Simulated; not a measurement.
Start from Se (space group P3_121, No. 152; a = 4.506 Å, c = 4.991 Å; made of chains). Axes: x lies along a and z along c of the hexagonal cell.

The values are results of r2SCAN/PAW, no SOC, not measurements.

Before the change:

| Item | Value |
|---|---|
| Band gap | 1.33 eV |
| Smallest direct gap | 1.54 eV |
| Pressure | 0.00 GPa |

The change: a pure shear with ε_yz = ε_zy = -0.0076; the atoms relax in the strained cell.

Q: What does the calculation give for the band gap after the change?

A: The band gap shrinks by 0.02 eV, from 1.33 eV to 1.31 eV.

Q: Predict the new pressure.

A: The pressure (mean of the normal stresses, compression positive) stays essentially unchanged (0.00 GPa against 0.01 GPa).

No phonon test of stability was made. No dispersion term is included, though the crystal is made of layers, chains or molecules, so its spacings can come out too wide.
